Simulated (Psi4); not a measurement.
Psi4 1.11, PBE/def2-svp: Mo(NMe)2(OH)(OMe) (C[N]=[Mo]([OH])(=[N]C)[O]C), 18 atoms. The geometry is a generated start, not checked to be a minimum at this level.

```json
{
  "task": "energy",
  "method": "pbe",
  "basis": "def2-svp",
  "memory": "3 GB",
  "maxiter": "100",
  "keys_of_the_molecule_block": "symmetry c1",
  "scf_type": "df (default)",
  "e_convergence": "1e-06 (default)",
  "d_convergence": "1e-06 (default)",
  "dft_radial_points": "75 (default)",
  "dft_spherical_points": "302 (default)",
  "effective_core_potentials": "those of the basis set, past Kr",
  "basis_functions": "179",
  "grid_points": "385894"
}
```

```xyz
18

Mo    -0.4825     0.6227     0.1714
N     -0.5931    -0.5836     1.4245
C     -0.7108    -1.6882     2.3042
H     -0.2296    -2.5818     1.8839
H     -0.2381    -1.4705     3.2701
H     -1.7649    -1.9258     2.4922
N     -0.6014    -0.0884    -1.4190
C     -0.7263    -0.9022    -2.5725
H     -0.4945    -1.9525    -2.3453
H     -1.7473    -0.8565    -2.9703
H     -0.0446    -0.5655    -3.3636
O     -1.8825     1.7970     0.3639
H     -2.7431     2.2001     0.2396
O      1.1432     1.4080     0.2915
C      2.4993     1.6068     0.0972
H      2.7590     2.6608     0.2705
H      3.0807     0.9816     0.7969
H      2.7767     1.3378    -0.9352
```

Charge 0 and multiplicity 1 are set for this test and not shown to be the ground state.

With the defaults (diis = true, scf_initial_accelerator = adiis, damping_percentage = 0, soscf = false, soscf_start_convergence = 0.01, level_shift = 0, level_shift_cutoff = 0.01, diis_start = 1, diis_max_vecs = 10, guess = auto, which took SAD) it converges in 13 SCF iterations. One run each on 2 threads, with these changes:
- diis_max_vecs = 6
- soscf = true, soscf_start_convergence = 0.1
- diis_max_vecs = 3
- soscf = true, soscf_start_convergence = 0.001
- diis_start = 4
- diis = false, scf_initial_accelerator = none, damping_percentage = 60
- level_shift = 0.1, level_shift_cutoff = 0.001
- guess = modhuckel
- guess = gwh

Q: Which of these changes keep the SCF from converging, or lead it to another solution?

A: No convergence: diis = false, scf_initial_accelerator = none, damping_percentage = 60 (the run ends without SCF convergence in 100 iterations). The rest reach the solution of the defaults.

```csv
setting,SCF iterations,JK calls,end
"soscf = true, soscf_start_convergence = 0.001",10,21,same solution
"soscf = true, soscf_start_convergence = 0.1",12,53,same solution
the defaults,13,14,same solution
"level_shift = 0.1, level_shift_cutoff = 0.001",13,14,same solution
guess = modhuckel,15,50,same solution
diis_max_vecs = 6,16,17,same solution
guess = gwh,17,17,same solution
diis_start = 4,24,25,same solution
diis_max_vecs = 3,89,90,same solution
"diis = false, scf_initial_accelerator = none, damping_percentage = 60",100,101,no convergence
```

An SOSCF iteration holds several JK calls; a Hückel guess adds calls on atoms. 1 further run of the study ended by our limits or in an error and is left out.
